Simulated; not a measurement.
# Worked example: self-consistent single point of NaNbO3 (P4/mbm, 10 atoms in the cell) in the unnamed code

Level of theory: revPBE, default PAW files made with PBE (plane waves; the unnamed code).

The input file:

Unnamed-code input:
```yaml
crystal:
  lattice:
    - [5.573520, 0.000000, 0.000000]
    - [0.000000, 5.573520, 0.000000]
    - [0.000000, 0.000000, 4.017950]
  atoms:
    - { symbol: Na, position: [0.000000, 0.500000, 0.500000] }
    - { symbol: Na, position: [0.500000, 0.000000, 0.500000] }
    - { symbol: Nb, position: [0.500000, 0.500000, 0.000000] }
    - { symbol: Nb, position: [0.000000, 0.000000, 0.000000] }
    - { symbol: O, position: [0.801100, 0.698900, 0.000000] }
    - { symbol: O, position: [0.198900, 0.301100, 0.000000] }
    - { symbol: O, position: [0.301100, 0.801100, 0.000000] }
    - { symbol: O, position: [0.698900, 0.198900, 0.000000] }
    - { symbol: O, position: [0.000000, 0.000000, 0.500000] }
    - { symbol: O, position: [0.500000, 0.500000, 0.500000] }
basis:
  ecutwfc: 420.0
kpoints:
  mp_grid: { grid: [4, 4, 6] }
hamiltonian:
  xc: revpbe
  pseudopotentials: { kind: paw }
scf:
  occupations: { method: fixed }
output:
  forces: true
  eigenvalues: true
  stress: true
```

Output, abridged:

```
WARN dft: RAYON_NUM_THREADS=1 ignored (pool sized by the plan → 1); use --threads N
Pseudopotentials: kind: paw
Pseudopotential: Na, paw, valence charge 9
Pseudopotential: Nb, paw, valence charge 13
Pseudopotential: O, paw, valence charge 6
Crystal: 10 atoms, lattice volume = 124.814 Å³
Basis set: ecut = 420 eV, 2433 PW (Γ), exchange–correlation on 80×80×54 points (8 copies of the dense FFT grid, shifted against one another)
Bands: 50, of which v1, the nominal top of the filled ones, is band 40 counted from 1 (39 counted from 0)
Symmetry: 16 space group operations
Space group: P4/mbm (ITA 127), of the structure as read, at distance tolerance 5.0e-5 Å
k-points: 24 of 96
PAW frozen core: Na, regenerated for the run's functional, and the local potential with it
PAW frozen core: Nb, regenerated for the run's functional, and the local potential with it
PAW frozen core: O, regenerated for the run's functional, and the local potential with it
Initial density: superposition of atomic densities (neutral atoms: chi_scale 0, normalization atom), corrected by the library's trained network
Initial wavefunctions: pseudopotential atomic-orbital guess
Eigensolver: davidson
Functional: x = revpbe(κ = 1.245, μ = 0.2195149727645171), c = pbe(β = 0.06672455060314922)
SCF iter   1: F=—  HF=-15513.318325 eV  |F-HF|=—  |Δ(HF+E_count)|=         —  Δρ=3.04e-3  dr2=7.92e-3  ethr=1.77e-3  ⟨swp⟩=4.5  Hψ=3963  notcnv=0  defer=159
all-band conjugate gradients solve this SCF's bands
preconditioner: auto → Resta (q_TF=auto, 2.533 Å⁻¹)
SCF iter   2: F=—  HF=-15513.318763 eV  |F-HF|=—  |Δ(HF+E_count)|=   4.38e-4  Δρ=1.56e-3  dr2=1.82e-3  ethr=9.91e-6  ⟨swp⟩=2.1  Hψ=2300  notcnv=0  defer=188
SCF iter   3: F=—  HF=-15513.319249 eV  |F-HF|=—  |Δ(HF+E_count)|=   4.86e-4  Δρ=7.81e-4  dr2=8.29e-4  ethr=2.28e-6  ⟨swp⟩=2.0  Hψ=1596  notcnv=0  defer=189
SCF iter   4: F=—  HF=-15513.319321 eV  |F-HF|=—  |Δ(HF+E_count)|=   7.16e-5  Δρ=2.09e-4  dr2=6.79e-5  ethr=1.04e-6  ⟨swp⟩=2.0  Hψ=1619  notcnv=0  defer=128
SCF iter   5: F=—  HF=-15513.318980 eV  |F-HF|=—  |Δ(HF+E_count)|=   3.41e-4  Δρ=8.06e-5  dr2=7.89e-6  ethr=8.48e-8  ⟨swp⟩=2.0  Hψ=1939  notcnv=0  defer=87
SCF iter   6: F=—  HF=-15513.318995 eV  |F-HF|=—  |Δ(HF+E_count)|=   1.46e-5  Δρ=4.66e-5  dr2=2.34e-6  ethr=9.86e-9  ⟨swp⟩=2.0  Hψ=1833  notcnv=0  defer=87
SCF iter   7: F=—  HF=-15513.318994 eV  |F-HF|=—  |Δ(HF+E_count)|=   1.89e-7  Δρ=1.58e-5  dr2=2.72e-7  ethr=2.93e-9  ⟨swp⟩=2.0  Hψ=1649  notcnv=0  defer=87
SCF iter   8: F=-15513.318994 eV  HF=-15513.318994 eV  |F-HF|=2.14e-8  |Δ(HF+E_count)|=   1.37e-7  Δρ=4.40e-6  dr2=2.14e-8  ethr=1.25e-10  ⟨swp⟩=10.8  Hψ=5029  notcnv=0
SCF 1 converged in 8 iterations: F = -15513.318994 eV  dr2 = 2.14e-8
SCF converged after 8 iterations
Free energy (F): -15513.318994 eV
Harris-Foulkes:  -15513.318994 eV  (|F-HF|=2.14e-8)
Internal energy: -15513.318994 eV  (E = F + TS)
E sigma→0 (E₀):  -15513.318994 eV
Fermi energy:    7.237251 eV
--- Per-component energies (eV) ---
  E_band       = -757.774307
  E_kinetic    = 2077.762870
  E_local      = -6222.815768  (includes V_loc(G=0)·N_el)
  E_nonlocal   = 738.753476
  E_hartree    = 2119.883979
  E_xc         = -875.769820
  E_vxc        = -1093.240416  (∫ρ·V_xc dr)
  E_paw        = -7635.058293  (= ΣΔE_a)
  E_vpaw       = -498.021184  (= ΣTr[D̂ρ^β])
  E_aug_tail   = 0.014255  (compensation charges beyond the density's cutoff)
  E_ewald      = -5715.836994
  E_core_change = -0.252698  (= ΣΔE_core)
  E_smearing   = -0.000000  (= −TS)
  E_closure    = -0.000000  (closes the sum)
  Σ components = -15513.318994   (vs F -15513.318994, Δ=0.00e0)
--- Forces (eV/Å), atoms counted from 1 ---
  atom   1  Na     0.00000000     0.00000000     0.00000000
  atom   2  Na     0.00000000    -0.00000000     0.00000000
  atom   3  Nb    -0.00000000    -0.00000000     0.00000000
  atom   4  Nb    -0.00000000     0.00000000     0.00000000
  atom   5  O     -0.11368468     0.11368468     0.00000000
  atom   6  O      0.11368468    -0.11368468     0.00000000
  atom   7  O     -0.11368468    -0.11368468     0.00000000
  atom   8  O      0.11368468     0.11368468     0.00000000
  atom   9  O      0.00000000     0.00000000     0.00000000
  atom  10  O      0.00000000    -0.00000000     0.00000000
  max |Σ_I F_I| component: 9.71e-17 eV/Å
--- Stress (GPa, compression-positive) ---
       -1.567264       0.000000       0.000000
        0.000000      -1.567264       0.000000
        0.000000       0.000000      -1.515896
  P = ⅓ Tr σ = -1.5501 GPa (-15.501 kbar)
  The stress holds the Pulay correction. Without it, at fixed plane waves, as pw.x and ABINIT print it: P = -2.0499 GPa
--- Band table (eV; the first three rows and the last of 24) ---
  k-point 0: bands = ["-47.7555", "-47.7503", "-42.5944", "-42.5938", "-23.9294", "-23.9294", "-23.8201", "-23.8103", "-23.7954", "-23.7954", "-14.4188", "-14.4188", "-14.3802", "-14.3802", "-14.3598", "-14.3572", "-10.0466", "-9.6750", "-9.5511", [...]
  k-point 1: bands = ["-47.7550", "-47.7498", "-42.5943", "-42.5938", "-23.9281", "-23.9281", "-23.8522", "-23.8421", "-23.7943", "-23.7943", "-14.4185", "-14.4185", "-14.3789", "-14.3789", "-14.3675", "-14.3623", "-9.9499", "-9.5368", "-9.4330", [...]
  k-point 2: bands = ["-47.7541", "-47.7489", "-42.5942", "-42.5936", "-23.9256", "-23.9256", "-23.9153", "-23.9046", "-23.7921", "-23.7921", "-14.4181", "-14.4181", "-14.3828", "-14.3764", "-14.3764", "-14.3725", "-9.8420", "-9.5188", "-8.9398", [...]
  k-point 23: bands = ["-47.7510", "-47.7510", "-42.5939", "-42.5939", "-23.9412", "-23.9412", "-23.9305", "-23.9305", "-23.7862", "-23.7862", "-14.4197", "-14.4197", "-14.3786", "-14.3786", "-14.3752", "-14.3752", "-9.6052", "-9.6052", "-8.6230", [...]
```

The run converged in 8 iterations.

The starting cell comes from a database of computed structures (which also holds hypothetical and non-ambient phases and stackings), without a prior relaxation at this level. The unnamed code's pressure includes its estimate of the finite-basis (Pulay) stress.
